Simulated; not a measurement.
## CeNi (Cmcm, No. 63; cell taken from a computed entry)

Level of theory: r²SCAN (plane waves, PAW).

Run with plane-wave cutoff 500 eV, 16×16×14 k mesh (along the axes of the cell as run), Fermi–Dirac smearing 0.1 eV, spin-polarised start, scalar-relativistic PAW data made under PBE.

Cell (relaxed at this level):

```cif
data_Ce4Ni4
_chemical_formula_sum 'Ce4 Ni4'
_space_group_name_H-M_alt 'Cmcm'
_space_group_IT_number 63
_space_group_name_Hall '-C 2c 2'
_cell_length_a 3.59435
_cell_length_b 11.00516
_cell_length_c 4.15711
_cell_angle_alpha 90.000
_cell_angle_beta 90.000
_cell_angle_gamma 90.000
loop_
_atom_site_label
_atom_site_type_symbol
_atom_site_symmetry_multiplicity
_atom_site_Wyckoff_symbol
_atom_site_fract_x
_atom_site_fract_y
_atom_site_fract_z
_atom_site_occupancy
Ce1 Ce 4 c 0.00000 0.63579 0.25000 1
Ni1 Ni 4 c 0.00000 0.07701 0.75000 1
```
(The calculation used a cell of 4 atoms; values per cell refer to that cell.)

```
Property                             Value
---------------------------  -------------
equilibrium volume per atom  20.56 Å³/atom
```

Note: the magnetic order was assumed, not searched for or taken from measurement (the run ended with parallel Ce moments of about 0.72 μB and opposed Ni moments of 0.07 μB, whereas real CeNi is a mixed-valent paramagnet without magnetic order); the relaxation could not lower the start's symmetry, so the cell can be a saddle point above a distorted one; the 4f shell is treated without U or exact exchange, so its levels and filling can be wrong.

Spin–orbit coupling is not included.

Computed values are for the static lattice.

It cost roughly 110 core-minutes of CPU time.

The program is a code for electronic structure.
